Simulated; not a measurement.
Start from SiGe in the CsCl type structure (space group Pm-3m, No. 221; a hypothetical phase, not in the database extracts checked; relaxed with 0.1 eV smearing).

```
CELL_PARAMETERS angstrom
      3.20028     0.00000     0.00000
      0.00000     3.20028     0.00000
      0.00000     0.00000     3.20028
ATOMIC_POSITIONS crystal
  Ge 0.00000 0.00000 0.00000
  Si 0.50000 0.50000 0.50000
```

Cartesian axes are those of the cell as printed.

The values are results of PBEsol, no spin-orbit coupling, not measurements.

One thing is altered: uniaxial strain ε_yy = +4.06 %, all other strain components held at zero, atoms relaxed at fixed cell.

Problem. How does this affect the stress?

Solution. The stress (xx, yy, zz, yz, xz, xy; compression positive) amounts to (-3.3, -2.5, -3.3, 0.0, 0.0, 0.0) GPa.

The tension is smaller along the stretched axis than across it. This points to C11 < C12, so the cubic parent is held only by its symmetry and is unstable against a tetragonal distortion. No phonon test of stability was made. All final runs are without spin polarisation.
